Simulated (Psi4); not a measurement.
Psi4 1.11, B3LYP/def2-svp: CO[Si@]1([SiH3])OCC[SiH2]1, 20 atoms. The geometry is a generated start, not checked to be a minimum at this level.

```json
{
  "task": "gradient",
  "method": "b3lyp",
  "basis": "def2-svp",
  "memory": "7 GB",
  "scf_type": "df (default)",
  "guess": "auto, which took SAD (default)",
  "diis_max_vecs": "10 (default)",
  "scf_initial_accelerator": "adiis (default)",
  "e_convergence": "1e-08 (default)",
  "d_convergence": "1e-08 (default)",
  "basis functions (reference run)": "184",
  "grid points (reference run)": "3570927"
}
```

```xyz
20

C      2.1844    -1.9161    -0.1768
O      1.4042    -1.0005    -0.9318
Si     0.5071     0.1461    -0.1306
Si     1.6655     2.0238     0.4863
O     -0.3539    -0.5568     1.1342
C     -1.7048    -0.9235     0.7984
C     -2.4252     0.2294     0.0743
Si    -1.3354     0.8344    -1.3761
H      2.7216    -2.5621    -0.8783
H      2.9274    -1.3969     0.4390
H      1.5509    -2.5540     0.4497
H      2.2243     2.7172    -0.7060
H      0.7832     2.9834     1.2047
H      2.8008     1.6743     1.3844
H     -2.2287    -1.1595     1.7312
H     -1.6908    -1.8400     0.1924
H     -3.4108    -0.0841    -0.2825
H     -2.5578     1.0717     0.7635
H     -1.4747     2.3012    -1.5846
H     -1.5873     0.0122    -2.5913
```
Charge 0, spin multiplicity 1.

Yardstick: the run with dft_radial_points = 200, dft_spherical_points = 974, dft_pruning_scheme = none (default), which is not proven converged either. One run each, on a shared machine, so no times are given.

Settings tried, all else as in the reference:
- dft_radial_points = 150, dft_spherical_points = 770
- dft_radial_points = 99, dft_spherical_points = 590, dft_pruning_scheme = treutler
- dft_radial_points = 75 (default), dft_spherical_points = 434
- dft_radial_points = 50, dft_spherical_points = 194
- dft_radial_points = 35, dft_spherical_points = 110
- dft_radial_points = 75 (default), dft_spherical_points = 302 (default)
- dft_radial_points = 75 (default), dft_spherical_points = 302 (default), dft_pruning_scheme = robust
- dft_radial_points = 25, dft_spherical_points = 50
- dft_radial_points = 75 (default), dft_spherical_points = 302 (default), dft_pruning_scheme = treutler
- dft_radial_points = 99, dft_spherical_points = 590

Task: Which of these stay within 1.0 meV/atom in energy, 10 meV/Å in forces (largest component) of the reference run?

Result: Within it: dft_radial_points = 150, dft_spherical_points = 770; dft_radial_points = 99, dft_spherical_points = 590; dft_radial_points = 75 (default), dft_spherical_points = 434; dft_radial_points = 75 (default), dft_spherical_points = 302 (default), dft_pruning_scheme = robust; dft_radial_points = 75 (default), dft_spherical_points = 302 (default). At the edge (between 0.75 and 1.33 times the tolerance): dft_radial_points = 99, dft_spherical_points = 590, dft_pruning_scheme = treutler; dft_radial_points = 75 (default), dft_spherical_points = 302 (default), dft_pruning_scheme = treutler. Outside: dft_radial_points = 50, dft_spherical_points = 194; dft_radial_points = 35, dft_spherical_points = 110; dft_radial_points = 25, dft_spherical_points = 50.

| setting | grid points | energy against the reference | difference in forces (largest component) |
|---|---|---|---|
| the reference | 3570927 | — | — |
| dft_radial_points = 150, dft_spherical_points = 770 | 2130737 | under 0.001 meV/atom | 0.44 meV/Å |
| dft_radial_points = 99, dft_spherical_points = 590 | 1081876 | under 0.001 meV/atom | 1.1 meV/Å |
| dft_radial_points = 75 (default), dft_spherical_points = 434 | 606087 | −0.0060 meV/atom | 1.4 meV/Å |
| dft_radial_points = 75 (default), dft_spherical_points = 302 (default), dft_pruning_scheme = robust | 287316 | −0.013 meV/atom | 4.8 meV/Å |
| dft_radial_points = 75 (default), dft_spherical_points = 302 (default) | 421988 | −0.012 meV/atom | 4.8 meV/Å |
| dft_radial_points = 99, dft_spherical_points = 590, dft_pruning_scheme = treutler | 555226 | +0.19 meV/atom | 11 meV/Å |
| dft_radial_points = 75 (default), dft_spherical_points = 302 (default), dft_pruning_scheme = treutler | 229236 | +0.14 meV/atom | 13 meV/Å |
| dft_radial_points = 50, dft_spherical_points = 194 | 183783 | −0.14 meV/atom | 16 meV/Å |
| dft_radial_points = 35, dft_spherical_points = 110 | 73300 | −1.9 meV/atom | 40 meV/Å |
| dft_radial_points = 25, dft_spherical_points = 50 | 23869 | +37 meV/atom | 390 meV/Å |

Total energies are compared; such shifts often cancel in part in energy differences. The gradients leave out the derivatives of the grid weights. Also tried and not ranked: dft_radial_points = 99, dft_spherical_points = 590, dft_pruning_scheme = robust (same energy as a listed run). The tolerance is a choice made for this comparison.
